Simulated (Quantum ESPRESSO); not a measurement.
Troubleshooting Quantum ESPRESSO: a failed run on BeTl2F4 (Pnma, 28 atoms in the cell). The aim is a self-consistent single point with DFT, LDA (PZ), plane waves, GBRV 1.5 ultrasoft (LDA) pseudopotentials.

Cell that was meant: a = 7.6079 Å, b = 5.8137 Å, c = 10.2932 Å, α = 90.00°, β = 90.00°, γ = 90.00°.

Part of the input:

```fortran
 occupations = 'smearing'
 smearing = 'gauss'
 degauss = 0.019992
 nbnd = 114
/
&electrons
 conv_thr = 1.0d-9
```

The program printed (abridged):

```
 %%%%%%%%%%%%%%%%%%%%%%%%%%%%%%%%%%%%%%%%%%%%%%%%%%%%%%%%%%%%%%%%%%%%%%%%%%%%%%
     Error in routine setup (1):
     too few bands
 %%%%%%%%%%%%%%%%%%%%%%%%%%%%%%%%%%%%%%%%%%%%%%%%%%%%%%%%%%%%%%%%%%%%%%%%%%%%%%

     stopping ...
```

Question: From the messages shown, name the fault and mend the input.

Answer: The fault is too few bands; here the program stops on it instead of giving results. To fix it, raise the band count or leave it to the default. The program stopped before any SCF iteration.

An input that runs soundly differs in these lines (not the only fix; some lines may just follow from the change or write a value another way):
```diff
- nbnd = 114
```

With that input, the run converged in 13 iterations: free energy E − TS -27893.4209 eV; top of the valence band (on the code's own zero) 3.47 eV; gap on the k-point mesh 4.36 eV; pressure -1.98 GPa; largest force (vector length) 1.056 eV/Å (DFT, LDA (PZ), plane waves, GBRV 1.5 ultrasoft (LDA) pseudopotentials).

On the sound input: the starting cell comes from a database of published, mostly measured structures (it also holds non-ambient and calculated ones), without a prior relaxation at this level. Its lattice was rescaled by a random factor within 2.5 % of one. Spin-orbit coupling is off. Forces in this geometry exceed 1 eV/Å.
